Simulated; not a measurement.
Consider this model of liquid or glassy (it is in mid-quench) germanium selenide (Ge24Se36). The frame is taken from the quench, at a set temperature of 942 K (mean kinetic temperature of the ramp that ends there 969 K), run with the CHGNet potential and a short-range wall. The volume is set by the preparation, not predicted. It is a model cell: composition and starting density were chosen by hand, and all elements were melted together. Levels lie close to the Fermi energy in this frame, and no moments were tried. The stretch lasted under a few ps.

```xyz
60
Lattice="12.0201 0.0000 0.0000 0.0000 12.0201 0.0000 0.0000 0.0000 12.0201" Properties=species:S:1:pos:R:3 pbc="T T T"
Ge     7.3527     8.9633     2.1423
Ge     3.5677     9.8796     3.3801
Ge     5.3366    11.0158     8.3160
Ge     2.2155     6.2067     2.6623
Ge     5.5954    11.0763    11.5635
Ge    11.1934     9.0071     6.5270
Ge     1.1101     3.1617     6.6719
Ge     4.2308     4.5600     0.0267
Ge    10.0617    10.6288    11.7869
Ge    10.7449     5.7357     1.7626
Ge    11.0029     4.3826     9.3575
Ge     9.2709     2.5388     1.1161
Ge     5.3476     6.7411    11.5921
Ge     6.5263     5.9268     3.3660
Ge     4.4571     8.1163     8.9312
Ge     9.9090     2.6240     5.0500
Ge     1.0804     1.6337     4.0970
Ge     4.2158     2.6846     4.4823
Ge     4.9568     2.1983    11.3377
Ge     1.7913     9.6165     7.2899
Ge     9.4842     8.1429     9.0335
Ge     0.2753     8.2581     3.4978
Ge     7.7082    11.0538     4.6762
Ge     7.5094     5.1889     8.9363
Se     7.4334     1.4022     5.3933
Se    10.5986     1.1617     3.0995
Se     8.8088    11.2628     2.2093
Se     9.2447     3.7084     8.0544
Se     7.1842     8.8100     8.7194
Se     3.4233    10.4039     0.5393
Se     7.2202     3.0001    10.3067
Se    10.4752    10.2651     8.7819
Se     3.6069     7.7708     6.4749
Se    10.0123     6.6836     7.1899
Se     2.9309    10.9799     8.8892
Se     3.0141     7.0677    10.7218
Se     8.9873     6.3796     3.5316
Se     6.4720     3.5646     4.1526
Se     6.6047     8.2357     4.7076
Se     0.1222     7.8136     1.2651
Se    11.7909     3.6859     1.1339
Se     2.2189    11.4305     5.8014
Se    10.2749     6.3648    10.9388
Se     1.3368    11.0711     3.0137
Se     5.1445     1.1092     1.4696
Se     3.1724     1.8516     9.4276
Se     5.2890     1.3433     7.1324
Se     0.1628     4.0658     4.5432
Se    11.3326     1.0282     6.1389
Se     6.9603     5.6360     0.9286
Se     1.2099     4.8322     8.5174
Se     3.3977     4.0262     6.2845
Se     3.4052     4.0623     2.3261
Se     4.9446    11.1558     4.8947
Se     5.5060     5.6573     7.6656
Se     1.0060     7.0799     5.2728
Se    10.0605     1.2386    11.2076
Se    10.2910     9.5765     4.2285
Se     4.2488     7.8133     2.0239
Se     8.1200     8.8784    11.8787
```

Calculation: PBE, scalar-relativistic without spin-orbit coupling, PAW (unnamed code default set, large-core Se) (plane waves to 420 eV). Sampling: one k-point at (1/4, 1/4, 1/4); Fermi-Dirac width 0.1 eV; no spin polarisation. One k-point is coarse where levels lie close to the Fermi energy, as here: forces can move by some tenths of an eV/Å on a denser mesh.

Problem. What static pressure (without the ions' kinetic part) does the frame have on this sampling and cutoff?

Solution. 0.07 GPa

Problem. Predict the force on each atom.

Solution. 
```tsv
atom	Fx	Fy	Fz
Ge1	0.27	0.50	0.40
Ge2	-0.42	0.18	-1.01
Ge3	0.45	0.33	-0.18
Ge4	0.51	0.04	0.13
Ge5	-0.56	0.22	0.62
Ge6	0.02	-0.71	0.29
Ge7	-0.16	0.23	0.10
Ge8	0.07	-0.64	0.46
Ge9	0.05	0.54	-0.06
Ge10	-0.44	-0.06	-0.59
Ge11	0.78	1.15	1.41
Ge12	0.76	-0.11	0.20
Ge13	0.13	1.39	-0.43
Ge14	-0.11	0.34	0.21
Ge15	-0.05	-0.59	-0.79
Ge16	-0.21	0.64	-0.26
Ge17	-0.73	-0.25	-0.01
Ge18	-0.08	-0.66	-0.34
Ge19	0.08	0.58	-0.92
Ge20	-0.12	-1.36	-0.86
Ge21	-0.23	-1.03	0.36
Ge22	-1.12	2.39	0.65
Ge23	-0.26	-0.20	-0.29
Ge24	-0.54	0.22	0.89
Se25	-0.03	-0.25	0.69
Se26	-0.05	0.14	-0.78
Se27	-1.17	-0.47	0.46
Se28	-0.52	-1.18	-1.32
Se29	-0.41	0.16	0.26
Se30	0.71	-0.12	0.18
Se31	-0.75	-0.31	0.20
Se32	0.20	0.29	0.10
Se33	-0.52	0.67	0.80
Se34	0.61	1.10	-0.24
Se35	-0.13	0.39	0.84
Se36	-0.67	0.21	-0.74
Se37	0.45	0.34	-0.39
Se38	0.24	0.20	0.13
Se39	0.19	-0.36	-0.24
Se40	-0.13	-0.48	-1.04
Se41	-0.68	0.16	-0.12
Se42	-0.26	0.30	-0.33
Se43	-0.15	-0.01	-0.54
Se44	0.63	-0.94	0.55
Se45	0.27	-0.41	-1.22
Se46	1.34	-0.20	0.63
Se47	0.16	-0.11	0.43
Se48	-0.12	0.28	0.16
Se49	1.15	-0.21	0.53
Se50	0.33	-0.79	0.63
Se51	-0.38	-0.31	0.05
Se52	0.21	0.59	0.50
Se53	-0.20	-0.16	-0.48
Se54	0.73	0.10	0.02
Se55	-0.08	0.06	0.02
Se56	0.60	-0.56	0.23
Se57	-0.04	-0.73	0.10
Se58	0.53	-0.04	0.61
Se59	-0.09	-0.66	0.01
Se60	-0.08	0.16	-0.64
```
(forces in eV/Å)
